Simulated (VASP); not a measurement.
GaN: band gap against strain

GaN (wurtzite, P6_3mc, 11.756 Å³/atom and stress up to 0.19 GPa in the relaxed cell, c along z) under an engineering shear γ in the xy plane. PBE in VASP (plane waves, PAW), 600 eV, 12×12×6 Γ-centred mesh, Gaussian smearing 0.05 eV; ions are relaxed, or left where forces stay under 0.02 eV/Å, within the symmetry of each cell. Gaps are the smallest on the run's k-mesh, which can miss an edge that lies off it, without spin-orbit coupling; in all rows the valence edge lies at Γ and the conduction edge at Γ.

Here s stands for strain and Eg for gap.

| strain (%) | gap (eV) |
|---|---|
| 0.00 | 1.720 |
| 0.50 | 1.706 |
| 1.00 | 1.692 |
| 1.50 | 1.676 |
| 3.00 | ? |

The 4 complete rows are fitted with a straight line, Eg against s. Means: s 0.75000, Eg 1.6985. About the means, the sum of products is -0.036500 and the sum of squares of s is 1.2500; the slope is their ratio. Least squares gives Eg = 1.7204 - 0.02920·s. Residuals (row less fit): -0.0004, 0.0002, 0.0008, -0.0006; standard error 0.0008 (degrees of freedom: 2). Over these rows the gap moves by -2.92 ± 0.07 eV per unit strain.

Predict the withheld Eg at s = 3.00 from the fit, and compare with the calculation.

Eg = 1.7204 - 0.02920 × 3.0 = 1.6328 eV. The calculation gives 1.630 eV, 0.0028 eV below the prediction (3.1 % of the range of Eg in the table). The row lies outside the fitted rows, so this is an extrapolation. From the scatter of the fitted rows alone, a prediction at this place has a standard error of 0.0018 eV, so the miss is 1.6 times that.

A polynomial of degree 2 through the 6 other runs of the series gives 1.630 there, so most of the miss is curvature that the fit leaves out. Rows are the converged runs of the series near zero and its far end, less any whose ions stayed unrelaxed beside relaxed ones; series whose fitted rows scatter by over a few per cent of the range, as at a crossing or softening among them, aren't shown in this form. Most that stay on the fit to the last digits aren't either.
